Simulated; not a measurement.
SrVHO2 (model structure, P4/mmm, No. 123)

These are LDA (PAW) values and carry that method's errors.

Run with plane-wave cutoff 520 eV, 14×14×16 k mesh (along the axes of the cell as run), Fermi–Dirac smearing 0.05 eV, spin-polarised with parallel moments, scalar-relativistic PAW data made under PBE.

Cell (relaxed with PBEsol):

```xyz
5
Lattice="3.8441 0.0000 0.0000 0.0000 3.8441 0.0000 0.0000 0.0000 3.6357" Properties=species:S:1:pos:R:3 pbc="T T T"
Sr     1.9221     1.9221     1.8178
V      0.0000     0.0000     0.0000
O      1.9221     0.0000     0.0000
O      0.0000     1.9221     0.0000
H      0.0000     0.0000     1.8178
```
Starting moments (μB, in the order of the record's atoms Sr V O O H): 0.0 2.0 0.0 0.0 0.0.

```
Quantity                                                 Value
-----------------------------------------------  -------------
band gap                                         zero (no gap)
magnetic moment (largest site, within a sphere)        0.00 μB
```

Note: the starting moments vanished in the run, and other orders were not tried; the cell keeps the symmetry of its start, so it can be a saddle point; cell and atoms aren't relaxed at this level (pressure -4.9 GPa); functionals without U or exact exchange can leave correlated insulators metallic, so the missing gap need not be real.

Moments are spin moments.

Spin–orbit coupling is not included.

Static lattice: no zero-point or thermal effects.

It cost about 110 core-seconds (a rough figure) of CPU time.

A model structure was made by putting elements into a prototype or built by hand; it is no filed structure, need not be a known phase, and can be a saddle point held by its symmetry.

The program is a first-principles code.
